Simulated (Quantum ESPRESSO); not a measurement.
## Input and output of a self-consistent single point for PdF3 (R-3c, 8 atoms in the cell) (Quantum ESPRESSO)

Computed with PBEsol, GBRV 1.5 ultrasoft (PBESOL) pseudopotentials (plane waves; Quantum ESPRESSO).

Input:

```fortran
&CONTROL
   calculation = 'scf'
   prefix = 'pwscf'
   outdir = './tmp'
   pseudo_dir = './'
   verbosity = 'high'
   tprnfor = .true.
   tstress = .true.
/
&SYSTEM
   ibrav = 0
   nat = 8
   ntyp = 2
   ecutwfc = 40
   ecutrho = 320
   occupations = 'smearing'
   smearing = 'methfessel-paxton'
   degauss = 0.019992
/
&ELECTRONS
   conv_thr = 1.0d-9
/
ATOMIC_SPECIES
F     18.9984  f_pbesol_v1.4.uspp.F.UPF
Pd   106.4200  pd_pbesol_v1.4.uspp.F.UPF
ATOMIC_POSITIONS {crystal}
F     0.4170000000    0.0830000000    0.7500000000
F     0.7500000000    0.4170000000    0.0830000000
F     0.0830000000    0.7500000000    0.4170000000
F     0.5830000000    0.9170000000    0.2500000000
F     0.2500000000    0.5830000000    0.9170000000
F     0.9170000000    0.2500000000    0.5830000000
Pd    0.5000000000    0.5000000000    0.5000000000
Pd    0.0000000000    0.0000000000    0.0000000000
K_POINTS {automatic}
7 7 7  0 0 0
CELL_PARAMETERS {angstrom}
   2.5043498730     1.4458870733     4.7059100000
  -2.5043498730     1.4458870733     4.7059100000
   0.0000000000    -2.8917741466     4.7059100000
```

Output, abridged:

```
     Message from routine setup:
     using ibrav=0 with symmetry is DISCOURAGED, use correct ibrav instead
     G-vector sticks info
     --------------------
     sticks:   dense  smooth     PW     G-vecs:    dense   smooth      PW
     Sum        2239    1115    343                66681    23465    4015

     bravais-lattice index     =            0
     lattice parameter (alat)  =      10.4377  a.u.
     unit-cell volume          =     689.9551 (a.u.)^3
     number of atoms/cell      =            8
     number of atomic types    =            2
     number of electrons       =        74.00
     number of Kohn-Sham states=           44
     kinetic-energy cutoff     =      40.0000  Ry
     charge density cutoff     =     320.0000  Ry
     scf convergence threshold =      1.0E-09
     mixing beta               =       0.7000
     number of iterations used =            8  plain     mixing
     Exchange-correlation= SLA  PW   PSX  PSC
                           (   1   4  10   8   0   0   0)

     crystal axes: (cart. coord. in units of alat)
               a(1) = (   0.453407   0.261775   0.851995 )
               a(2) = (  -0.453407   0.261775   0.851995 )
               a(3) = (   0.000000  -0.523550   0.851995 )

     reciprocal axes: (cart. coord. in units 2 pi/alat)
               b(1) = (  1.102761  0.636679  0.391239 )
               b(2) = ( -1.102761  0.636679  0.391239 )
               b(3) = (  0.000000 -1.273359  0.391239 )

     ./f_pbesol_v1.4.uspp.F.UPF
     Pseudo is Ultrasoft, Zval =  7.0
     Using radial grid of  799 points,  4 beta functions with:
     Q(r) pseudized with  8 coefficients,  rinner =    0.950   0.950   0.950

     ./pd_pbesol_v1.4.uspp.F.UPF
     Pseudo is Ultrasoft + core correction, Zval = 16.0
     Using radial grid of  887 points,  6 beta functions with:
     Q(r) pseudized with  8 coefficients,  rinner =    1.130   1.130   1.130
   [... lines left out ...]
         2        F      tau(   2) = (  0.7500000  0.4170000  0.0830000  )
         3        F      tau(   3) = (  0.0830000  0.7500000  0.4170000  )
         4        F      tau(   4) = (  0.5830000  0.9170000  0.2500000  )
         5        F      tau(   5) = (  0.2500000  0.5830000  0.9170000  )
         6        F      tau(   6) = (  0.9170000  0.2500000  0.5830000  )
         7        Pd     tau(   7) = (  0.5000000  0.5000000  0.5000000  )
         8        Pd     tau(   8) = (  0.0000000  0.0000000  0.0000000  )

     number of k points=    44  Methfessel-Paxton smearing, width (Ry)=  0.0200
                       cart. coord. in units 2pi/alat
        k(    1) = (   0.0000000   0.0000000   0.0000000), wk =   0.0058309
        k(    2) = (   0.0000000  -0.1819084   0.0558912), wk =   0.0349854
        k(    3) = (   0.0000000  -0.3638169   0.1117824), wk =   0.0349854
   [... 41 lines left out ...]

     Dense  grid:    66681 G-vectors     FFT dimensions: (  60,  60,  60)

     Smooth grid:    23465 G-vectors     FFT dimensions: (  48,  48,  48)

     Initial potential from superposition of free atoms

     starting charge      73.0000, renormalised to      74.0000

     negative rho (up, down):  1.517E-01 0.000E+00
     Self-consistent Calculation

     iteration #  1     ecut=    40.00 Ry     beta= 0.70
     Davidson diagonalization with overlap

---- Real-time Memory Report at c_bands before calling an iterative solver
           261 MiB given to the printing process from OS
           135 MiB allocation reported by mallinfo(arena+hblkhd)
------------------
     ethr =  1.00E-02,  avg # of iterations =  2.7

     negative rho (up, down):  1.497E-01 0.000E+00

     total energy              =    -685.87768864 Ry
     estimated scf accuracy    <       4.06803031 Ry

     iteration #  2     ecut=    40.00 Ry     beta= 0.70
     Davidson diagonalization with overlap

---- Real-time Memory Report at c_bands before calling an iterative solver
           370 MiB given to the printing process from OS
           166 MiB allocation reported by mallinfo(arena+hblkhd)
------------------
     ethr =  5.50E-03,  avg # of iterations =  2.0

     negative rho (up, down):  1.548E-01 0.000E+00

     total energy              =    -685.75676784 Ry
   [... lines left out ...]
     estimated scf accuracy    <       0.12050237 Ry

   [... 5 blocks of this kind left out ...]

     iteration #  9     ecut=    40.00 Ry     beta= 0.70
     Davidson diagonalization with overlap

---- Real-time Memory Report at c_bands before calling an iterative solver
           374 MiB given to the printing process from OS
           171 MiB allocation reported by mallinfo(arena+hblkhd)
------------------
     ethr =  1.33E-10,  avg # of iterations =  2.0

     negative rho (up, down):  1.571E-01 0.000E+00

     total energy              =    -688.11792522 Ry
     estimated scf accuracy    <          6.0E-09 Ry

     iteration # 10     ecut=    40.00 Ry     beta= 0.70
     Davidson diagonalization with overlap

---- Real-time Memory Report at c_bands before calling an iterative solver
           375 MiB given to the printing process from OS
           172 MiB allocation reported by mallinfo(arena+hblkhd)
------------------
     ethr =  8.06E-12,  avg # of iterations =  2.0

     negative rho (up, down):  1.571E-01 0.000E+00
     End of self-consistent calculation

          k = 0.0000 0.0000 0.0000 (  2969 PWs)   bands (ev):

   -45.5057 -45.5057 -45.4973 -45.4973 -45.4902 -45.4791 -17.5826 -17.0485
   -17.0485 -16.9179 -16.8161 -16.8161  -1.6654  -1.6654  -1.1077  -0.3062
    -0.3062  -0.0674   0.1432   0.1432   0.6858   1.2508   1.3326   1.9184
     1.9184   2.2671   2.2671   2.6340   2.6622   2.6622   3.0068   3.0068
     3.1860   3.7589   3.7589   4.5528   5.3914   5.3914   7.0289   7.0289
    10.0591  15.7622  17.0299  17.7990

     occupation numbers
     1.0000   1.0000   1.0000   1.0000   1.0000   1.0000   1.0000   1.0000
     1.0000   1.0000   1.0000   1.0000   1.0000   1.0000   1.0000   1.0000
     1.0000   1.0000   1.0000   1.0000   1.0000   1.0000   1.0000   1.0000
     1.0000   1.0000   1.0000   1.0000   1.0000   1.0000   1.0000   1.0000
     1.0000   1.0000   1.0000   1.0000   0.7555   0.7555  -0.0000  -0.0000
    -0.0000  -0.0000  -0.0000  -0.0000

          k = 0.0000-0.1819 0.0559 (  2963 PWs)   bands (ev):

   -45.5053 -45.5053 -45.4977 -45.4977 -45.4897 -45.4796 -17.5436 -17.0517
   -17.0394 -16.9196 -16.8458 -16.8342  -1.5915  -1.5822  -1.0488  -0.3378
    -0.2701  -0.1809   0.0453   0.2180   0.4544   1.2925   1.3897   1.9277
     1.9919   2.0779   2.2426   2.4005   2.5240   2.5698   3.2134   3.2321
     3.3853   3.8386   3.8671   4.5038   5.3471   5.4004   6.9145   6.9173
    10.3783  15.8591  16.5140  17.7537

     occupation numbers
     1.0000   1.0000   1.0000   1.0000   1.0000   1.0000   1.0000   1.0000
     1.0000   1.0000   1.0000   1.0000   1.0000   1.0000   1.0000   1.0000
     1.0000   1.0000   1.0000   1.0000   1.0000   1.0000   1.0000   1.0000
     1.0000   1.0000   1.0000   1.0000   1.0000   1.0000   1.0000   1.0000
     1.0000   1.0000   1.0000   1.0000   0.8599   0.7314  -0.0000  -0.0000
    -0.0000  -0.0000  -0.0000  -0.0000

   [... 42 blocks of this kind left out ...]

     the Fermi energy is     5.4782 ev

!    total energy              =    -688.11792523 Ry
     estimated scf accuracy    <          3.1E-10 Ry
     smearing contrib. (-TS)   =      -0.00302071 Ry
   [... lines left out ...]
     hartree contribution      =     206.72761955 Ry
     xc contribution           =    -116.61266697 Ry
     ewald contribution        =    -445.64863007 Ry

     convergence has been achieved in  10 iterations

     negative rho (up, down):  1.571E-01 0.000E+00

     Forces acting on atoms (cartesian axes, Ry/au):

     atom    1 type  1   force =    -0.01681803    0.00000000    0.00000000
     atom    2 type  1   force =     0.00840902   -0.01456484    0.00000000
     atom    3 type  1   force =     0.00840902    0.01456484    0.00000000
     atom    4 type  1   force =     0.01681803    0.00000000    0.00000000
     atom    5 type  1   force =    -0.00840902    0.01456484    0.00000000
     atom    6 type  1   force =    -0.00840902   -0.01456484    0.00000000
     atom    7 type  2   force =    -0.00000000   -0.00000000    0.00000000
     atom    8 type  2   force =     0.00000000   -0.00000000    0.00000000

     Total force =     0.041196     Total SCF correction =     0.000014

     negative rho (up, down):  1.571E-01 0.000E+00
          total   stress  (Ry/bohr**3)                   (kbar)     P=      -44.87
  -0.00033545   0.00000000   0.00000000          -49.35        0.00        0.00
   0.00000000  -0.00033545   0.00000000            0.00      -49.35        0.00
   0.00000000   0.00000000  -0.00024418            0.00        0.00      -35.92

   JOB DONE.
```

The run converged in 10 iterations.

The starting cell comes from a database of published, mostly measured structures (it also holds non-ambient and calculated ones), without a prior relaxation at this level. Spin polarisation is off and both Pd sites are equivalent, whereas real PdF3 is magnetic and holds Pd(II) and Pd(IV). The partly filled bands at the Fermi level, the forces and the pressure therefore belong to a non-magnetic model state, not to the ground state. With a pressure of about -4 GPa the cell is away from the equilibrium volume of this non-magnetic state at this level.

Cost on one core of a shared machine: roughly 70 s.
